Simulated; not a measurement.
Base system: BaTiO$_{3}$ in the cubic perovskite structure (space group Pm-3m, No. 221; a = 4.019 Å). Axes: x, y, z lie along the cube axes.

Computed with PBE (PAW; 420 eV plane waves; without spin-orbit coupling).

Before the change:

```
Item                            Result
-----------------------------  -------
Shortest interatomic distance  2.010 Å
```

It is then changed as follows: tensile biaxial strain of 0.50 % in the plane normal to [111], as in epitaxy on a mismatched substrate; the out-of-plane cell vector and the atoms relax.

**Question.** What does the calculation give for the shortest interatomic distance, electron mass and hole mass after the change?

**Answer.** The shortest interatomic distance goes up by 0.005 Å (2.010 Å → 2.015 Å); the electron mass comes out as 0.73 mₑ out of plane, 0.57 mₑ in plane (at Γ); the hole mass is 2.3 mₑ out of plane, 0.97 mₑ in plane (at R).

The levels and masses belong to the bands next to the band gap. Effective masses come from finite differences of ±0.01 Å⁻¹. No phonon test of stability was made. The final runs are not spin-polarised. Many cubic perovskites are stable only at high temperature; tilts and polar distortions were not tested. This is not the structure that BaTiO3 has at room temperature and ambient pressure.
